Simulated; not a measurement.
A periodic model of amorphous silicon nitride (Si₃₀N₄₀):

```xyz
70
Lattice="9.2474 0.0202 -0.3918 0.0202 8.8126 -0.1775 -0.3918 -0.1775 9.6083" Properties=species:S:1:pos:R:3 pbc="T T T"
Si     8.8656     5.4168     0.3241
Si     7.7347     6.5777     5.5915
Si     6.7863     0.2881     4.1084
Si     2.5065     1.4199     6.7458
Si     3.1974     0.4659     1.5839
Si     7.1621     3.4219     5.0191
Si     4.4951     2.2485     4.6059
Si     6.6081     8.3374     7.5116
Si     8.5176     1.5994     7.0218
Si     1.9946     5.0422     2.3703
Si     4.4583     5.6294     0.9447
Si     8.9650     5.0571     3.3281
Si     2.0440     3.7498     4.8461
Si     7.2689     3.1715     8.2914
Si     9.0729     1.8049     3.3820
Si     1.2199     7.7952     3.0158
Si     6.8337     6.7847     2.6266
Si     5.9345     5.6727     8.1799
Si     5.8325     1.0680    -0.2378
Si     0.8909     8.5251     5.7093
Si     3.5137     2.5288     0.3428
Si     4.5982     5.1085     3.8404
Si     3.7734     7.5747     8.5744
Si     1.1641     6.0157     7.3068
Si     4.3895     3.3841     8.2594
Si     0.6047     2.5161     0.9989
Si     3.7554     8.1640     4.4962
Si     8.2252     0.1065     1.1980
Si     3.5209     5.6322     6.4211
Si     1.7433     7.1125     0.3621
N      4.7955     4.6826     7.2240
N      5.0519     0.6355     4.5026
N      3.0999     4.2320     3.4567
N      2.8076     6.0735     1.2995
N      4.6437     1.3212     1.0239
N      2.9056     8.3221    -0.0041
N      0.7615     4.2218     1.3807
N      8.6865     2.2553     8.6768
N      6.9836     7.3855     4.2927
N      5.3223     5.8467     2.4614
N      7.6223     3.0817     6.6122
N      7.3443     0.1626    -0.2485
N      3.0714     2.2535     8.1524
N      0.5154     7.8601     1.4091
N      3.0224     2.4276     5.3955
N      5.7729     2.4132     8.6115
N      0.1825     7.0348     6.2787
N      4.2488     4.0658     0.2608
N      4.8415    -0.1186     8.0451
N      7.0353     8.4848     2.1872
N      5.4635     3.6539     4.5052
N      2.6663     8.6632     5.7394
N      7.1338     4.7228     8.9848
N      2.7705     6.6511     7.5572
N      6.7440     6.6724     7.0590
N      8.8415     1.6585     1.6884
N      0.8014     1.1889     6.8057
N      7.4816     0.3419     6.5485
N      7.8994     5.0021     4.7160
N      8.0417     5.6921     1.9500
N      2.9192     8.4087     2.9239
N      1.1329     6.0992     3.5117
N      0.3811     5.9797     8.9220
N      7.5391     1.9114     4.1407
N      4.1393     6.4189     4.9513
N      2.2151     1.9327     1.2596
N      0.5400     3.3868     4.0773
N      1.9799     4.7861     6.2217
N      0.3988     0.1338     4.2536
N      5.2672     6.6122    -0.2443
```

Method: PBE, scalar-relativistic without spin-orbit coupling (plane waves to 420 eV, PAW).

A CHGNet melt-quench gave the starting glass, which DFT then relaxed. N atoms were pushed apart under 1.9 Å during the dynamics, to hinder bonds among them. The hot cell started wider than the set density and was brought back towards it in steps. It is the lowest in DFT energy of 2 quenches. It is a model cell: composition and starting density were chosen by hand, and all elements were melted together. No dispersion term was used. Its density started from a set value of 2.93 and ended at 2.98 g/cm³. The quench (nominally 91 K/ps over its main leg) was far faster than any real one, so the model tends to hold more defects than a real film. Values belong to this one cell and scatter from quench to quench. Volume and shape were free in the relaxation. On a 2×2×2 Γ-centred mesh force components of up to 0.19 eV/Å stay, since the relaxation ran on the zone centre alone.

Neighbours within Si-Si 2.60 Å, Si-N 2.08 Å, N-N 1.70 Å count as bonded. Two cations that share two anions don't count as bonded, nor two that share one unless they lie closer than Si-Si 2.38 Å.

Q: Give the coordination numbers, mean bond lengths and angles.

A: 
* **Mean coordination of Si by anions**: 3.97 (1 with 3, 29 with 4)
* **Mean coordination of N**: 2.98 (1 with 2, 39 with 3)
* **Mean Si-N bond**: 1.758 Å (spread 0.045 Å, 119 counted)
* **Bond angle at Si**: mean 109.5°, spread 11.4°
* **Bond angle at N**: mean 117.7°, spread 16.2°

Q: Which atoms depart from the most common coordination of their element?

A: Si7 has 3 (N45 1.68 Å, N32 1.71 Å, N51 1.71 Å); N58 has 2 (Si8 1.66 Å, Si9 1.70 Å).

Q: List the pairs of like atoms that count as bonded by the rules above.

A: There are none by these rules.

Q: What Bader charges do the atoms carry, from a run on the zone centre alone?

A: Means (range): Si +3.08 e (+2.93 to +3.14), N -2.31 e (-2.35 to -2.21).
```json
[
 {"atom": "Si1", "charge (e)": "+2.97"},
 {"atom": "Si2", "charge (e)": "+3.10"},
 {"atom": "Si3", "charge (e)": "+3.02"},
 {"atom": "Si4", "charge (e)": "+3.10"},
 {"atom": "Si5", "charge (e)": "+3.07"},
 {"atom": "Si6", "charge (e)": "+3.11"},
 {"atom": "Si7", "charge (e)": "+2.93"},
 {"atom": "Si8", "charge (e)": "+3.09"},
 {"atom": "Si9", "charge (e)": "+3.11"},
 {"atom": "Si10", "charge (e)": "+3.09"},
 {"atom": "Si11", "charge (e)": "+3.13"},
 {"atom": "Si12", "charge (e)": "+3.03"},
 {"atom": "Si13", "charge (e)": "+3.10"},
 {"atom": "Si14", "charge (e)": "+3.13"},
 {"atom": "Si15", "charge (e)": "+3.09"},
 {"atom": "Si16", "charge (e)": "+3.07"},
 {"atom": "Si17", "charge (e)": "+3.06"},
 {"atom": "Si18", "charge (e)": "+3.11"},
 {"atom": "Si19", "charge (e)": "+3.08"},
 {"atom": "Si20", "charge (e)": "+3.08"},
 {"atom": "Si21", "charge (e)": "+3.08"},
 {"atom": "Si22", "charge (e)": "+3.07"},
 {"atom": "Si23", "charge (e)": "+3.12"},
 {"atom": "Si24", "charge (e)": "+3.05"},
 {"atom": "Si25", "charge (e)": "+3.09"},
 {"atom": "Si26", "charge (e)": "+3.14"},
 {"atom": "Si27", "charge (e)": "+3.05"},
 {"atom": "Si28", "charge (e)": "+3.11"},
 {"atom": "Si29", "charge (e)": "+3.07"},
 {"atom": "Si30", "charge (e)": "+3.09"},
 {"atom": "N31", "charge (e)": "-2.33"},
 {"atom": "N32", "charge (e)": "-2.25"},
 {"atom": "N33", "charge (e)": "-2.30"},
 {"atom": "N34", "charge (e)": "-2.34"},
 {"atom": "N35", "charge (e)": "-2.30"},
 {"atom": "N36", "charge (e)": "-2.34"},
 {"atom": "N37", "charge (e)": "-2.30"},
 {"atom": "N38", "charge (e)": "-2.33"},
 {"atom": "N39", "charge (e)": "-2.30"},
 {"atom": "N40", "charge (e)": "-2.32"},
 {"atom": "N41", "charge (e)": "-2.34"},
 {"atom": "N42", "charge (e)": "-2.32"},
 {"atom": "N43", "charge (e)": "-2.30"},
 {"atom": "N44", "charge (e)": "-2.29"},
 {"atom": "N45", "charge (e)": "-2.33"},
 {"atom": "N46", "charge (e)": "-2.34"},
 {"atom": "N47", "charge (e)": "-2.32"},
 {"atom": "N48", "charge (e)": "-2.34"},
 {"atom": "N49", "charge (e)": "-2.32"},
 {"atom": "N50", "charge (e)": "-2.27"},
 {"atom": "N51", "charge (e)": "-2.28"},
 {"atom": "N52", "charge (e)": "-2.29"},
 {"atom": "N53", "charge (e)": "-2.35"},
 {"atom": "N54", "charge (e)": "-2.34"},
 {"atom": "N55", "charge (e)": "-2.35"},
 {"atom": "N56", "charge (e)": "-2.35"},
 {"atom": "N57", "charge (e)": "-2.34"},
 {"atom": "N58", "charge (e)": "-2.21"},
 {"atom": "N59", "charge (e)": "-2.29"},
 {"atom": "N60", "charge (e)": "-2.26"},
 {"atom": "N61", "charge (e)": "-2.29"},
 {"atom": "N62", "charge (e)": "-2.31"},
 {"atom": "N63", "charge (e)": "-2.25"},
 {"atom": "N64", "charge (e)": "-2.31"},
 {"atom": "N65", "charge (e)": "-2.27"},
 {"atom": "N66", "charge (e)": "-2.33"},
 {"atom": "N67", "charge (e)": "-2.30"},
 {"atom": "N68", "charge (e)": "-2.28"},
 {"atom": "N69", "charge (e)": "-2.31"},
 {"atom": "N70", "charge (e)": "-2.33"}
]
```
